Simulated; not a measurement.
A run: NaF with a change (biaxial strain −0.50 %, plane normal [001], relaxed out of plane); PBE, no SOC.

Input:

Input:
```yaml
crystal:
  lattice:
    - [3.3076129933, 0, 0]
    - [0, 3.3076129933, 0]
    - [1.6538064966, -1.6538064966, 2.356464991]
  atoms:
    - { symbol: Na, position: [0, 0, 0] }
    - { symbol: F, position: [0.5, 0.5, 0] }
basis: { ecutwfc: 420, ecutrho_ratio: 4, xc_grid: 2, fft_grid_basis: typed }
kpoints: { mp_grid: { grid: [12, 12, 12] } }
hamiltonian:
  xc: pbe
  dispersion: none
  pseudopotentials: { kind: paw }
scf: { occupations: { method: fermi_dirac, width: 0.05 } }
relax: { f_tol: 0.005, max_steps: 50, cell: { stress_tol: 0.01, fix: [a, b, gamma] } }
output: { forces: true, stress: true }
checkpoint: { write: state.ck, write_every: 1000 }
```

Output (explanatory and most iteration lines left out):

```
Relaxation: its limit of steps is 50 (relax.max_steps)
Pseudopotential: Na, paw, valence charge 9
Pseudopotential: F, paw, valence charge 7
Crystal: 2 atoms, lattice volume = 25.780 Å³
Basis set: ecut = 420 eV, 531 PW (Γ), exchange–correlation on 48×48×48 points (8 copies of the dense FFT grid, shifted against one another)
Bands: 12, of which v1, the nominal top of the filled ones, is band 8 counted from 1 (7 counted from 0)
Symmetry: 16 space group operations
Space group: I4/mmm (ITA 139), of the structure as read, at distance tolerance 3.0e-5 Å
k-points: 163 of 1728
Functional: x = pbe(κ = 0.804, μ = 0.2195149727645171), c = pbe(β = 0.06672455060314922)
SCF iter   1: F=—  HF=-2297.431149 eV  |F-HF|=—  |Δ(HF+E_count)|=         —  Δρ=7.55e-4  dr2=9.98e-5  ethr=1.77e-3  ⟨swp⟩=5.1  Hψ=10930  notcnv=0
SCF iter   2: F=—  HF=-2297.430780 eV  |F-HF|=—  |Δ(HF+E_count)|=   3.70e-4  Δρ=1.01e-3  dr2=1.50e-4  ethr=6.24e-7  ⟨swp⟩=2.2  Hψ=4628  notcnv=0
SCF 1 converged in 6 iterations: F = -2297.430768 eV  dr2 = 5.33e-8
relax step   1: F+E_penalty+E_count = -2297.43076840 eV  Δ(F+E_penalty+E_count) = +0.000e0 eV  max|allowed force component| = 1.874e-29 eV/Å  Δτ_max = 0.0000 Å  P = +0.349 GPa  Ω = 25.780 Å³  fix = [a, b, gamma]  reactions: a +0.524, b +0.524 GPa  (6 SCF iters, dr2 threshold 1.00e-7 eV, accepted)
Crystal: 2 atoms, lattice volume = 25.780 Å³
SCF iter   1: F=—  HF=-2297.430790 eV  |F-HF|=—  |Δ(HF+E_count)|=         —  Δρ=3.38e-5  dr2=2.04e-7  ethr=5.01e-7  ⟨swp⟩=2.5  Hψ=15506  notcnv=0
SCF iter   2: F=—  HF=-2297.430768 eV  |F-HF|=—  |Δ(HF+E_count)|=   2.15e-5  Δρ=3.70e-5  dr2=2.07e-7  ethr=1.28e-9  ⟨swp⟩=2.0  Hψ=3260  notcnv=0
SCF 2 converged in 7 iterations: F = -2297.430768 eV  dr2 = 3.13e-13
SCF converged after 7 iterations
Free energy (F): -2297.430768 eV
Internal energy: -2297.430768 eV  (E = F + TS)
E sigma→0 (E₀):  -2297.430768 eV
Fermi energy:    3.933559 eV
--- Forces (eV/Å), atoms counted from 1 ---
  atom   1  Na    -0.00000000     0.00000000     0.00000000
  atom   2  F     -0.00000000     0.00000000     0.00000000
--- Stress (GPa, compression-positive) ---
        0.525293      -0.000000       0.000000
       -0.000000       0.525293      -0.000000
        0.000000      -0.000000       0.000312
  P = ⅓ Tr σ = 0.3503 GPa (3.503 kbar)
--- Relaxed structure (1 steps of the walk, 1 accepted, 1 SCFs on fresh bases) ---
  cell:  # Å, volume = 25.7804 Å³
    - [3.3076129933, 1.8614640638268845e-22, 3.509082433573968e-11]
    - [1.861437345141905e-22, 3.3076129933, -3.5090824335739695e-11]
    - [1.653806496625, -1.653806496625, 2.356464991035091]
  atoms:
    - { symbol: Na, position: [0.0, 0.0, 0.0] }
    - { symbol: F, position: [0.5000000000000001, 0.5000000000000001, -1.1268039307962335e-27] }
```

No phonon test of stability was made. The cell was made from NaF in the rock salt structure (space group Fm-3m, No. 225) by this change: biaxial strain −0.50 %, plane normal [001], relaxed out of plane.
